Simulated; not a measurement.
Here is the system:

```
CELL_PARAMETERS angstrom
     -0.15332     3.17464     3.17464
      3.17464    -0.15332     3.17464
      3.17464     3.17464    -0.15332
ATOMIC_POSITIONS crystal
  Te 0.00000 0.00000 0.00000
  Pb 0.50000 0.50000 0.50000
```

The numbers are results of r2SCAN with spin-orbit coupling, rigid bands (plane waves, PAW), not measurements. Condition of this run: uniaxial stress along [111] of 2 GPa (compression positive) (the target of the relaxation). How the cell was made: cell and atoms relaxed with r2SCAN, then loaded as said.

Is this a good metal at this level?

No. No gap is resolved, and few carriers conduct, as in a semimetal or a zero-gap semiconductor. N(E_F) = 0.032 states/eV a cell at 300 K and the Drude plasma energy along each Cartesian axis is 0.62 eV, several times under that of a simple or noble metal.
